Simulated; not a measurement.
For GeS2 (I-42d, No. 122, 6 atoms in the cell; start COD 1528803), PBEsol (PAW) gives:

| Quantity | Result |
|---|---|
| equilibrium lattice constant a | 5.593 Å |
| lattice parameter c | 9.003 Å |
| cohesive energy | 3.96 eV/atom |
| band gap | 2.36 eV |

Q: What does r²SCAN+rVV10 (PAW) give for the same quantities?

A: 
- lattice constant a: 5.546 Å (falls by 0.8 %)
- lattice parameter c: 9.093 Å (grows by 1.0 %)
- cohesive energy: 3.80 eV/atom (falls by 0.16 eV/atom)
- band gap: 2.81 eV (increases by 0.45 eV)

Changes are worked out from the printed values.

Unless a cell is named, each level is at its own relaxed cell (PBEsol 23.47, r²SCAN+rVV10 23.30 Å³/atom).

Levels without +SOC have no spin–orbit coupling; where heavier elements are present it shifts gaps, mostly down, and can invert bands. Density-functional gaps are differences of (generalised) Kohn–Sham levels.

Caveats: the relaxation could not lower the start's symmetry, so the cell can be a saddle point above a distorted one (PBEsol, r²SCAN+rVV10). The program's density-functional and Hartree–Fock values are scalar-relativistic unless marked +SOC, with PAW data made under PBE.

The program is an electronic-structure code.
